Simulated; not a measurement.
System: PbF4 (I4/mmm, No. 139). Method: LDA (plane waves, PAW).

Run with plane-wave cutoff 500 eV, 14×14×14 k mesh, gaussian smearing 0.02 eV, scalar-relativistic PAW data made under PBE.

Cell (relaxed at this level):

```
CELL_PARAMETERS angstrom
     -2.12399     2.12399     3.80275
      2.12399    -2.12399     3.80275
      2.12399     2.12399    -3.80275
ATOMIC_POSITIONS crystal
  F  0.25843 0.25843 0.00000
  F  0.74157 0.74157 0.00000
  F  0.50000 0.00000 0.50000
  F  0.00000 0.50000 0.50000
  Pb 0.00000 0.00000 0.00000
```

Task: Predict the band gap.

Result: 
band gap: 2.05 eV (on the SCF k mesh)

Note: the volume lies 5 % below that of the published cell.

Spin–orbit coupling is not included; with these elements it can move the gap by several tenths of an eV or more.

The computed numbers hold no vibrational or temperature effects.

The program is a first-principles code.
